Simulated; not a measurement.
Where the default PAW files enter, the runs use the earlier of the program's two default sets.

Input:

```xyz
2
Lattice="3.4077 0.0000 0.0000 -1.7039 2.9512 0.0000 1.7039 -0.9837 2.7824" Properties=species:S:1:pos:R:3 pbc="T T T"
B      0.0000     1.9675     0.6956
As     0.0000     0.0000     0.0000
```

Space group of this cell: F-43m, zinc blende. The cell is taken as given; by r2SCAN its mean pressure is -3.1 GPa.

Calculation: r2SCAN (plane waves, PAW).

The current runs along the normal of the first two printed vectors; no spin-orbit coupling. Scaled by the factor s: the length along the current (ions clamped). Meshes 12×12×12 and 12×12 across the current in all rows.

| s | mean pressure (GPa) | band gap (eV) |
|---|---|---|
| 0.97 | 1.3 | 1.32 |
| 1.00 | -3.1 | 1.41 |
| 1.03 | -6.5 | ? |

Take the slope of the band gap against ln s from the two given rows, extrapolate to s = 1.03, and say what the run there gives.

Slope = (1.32 − 1.41) / ln 0.97 = 2.95 eV. The line gives 1.41 + (2.95) × ln 1.03 = 1.50 eV. The run gives 1.39 eV, 0.11 eV under the line, 123 % of the predicted step.
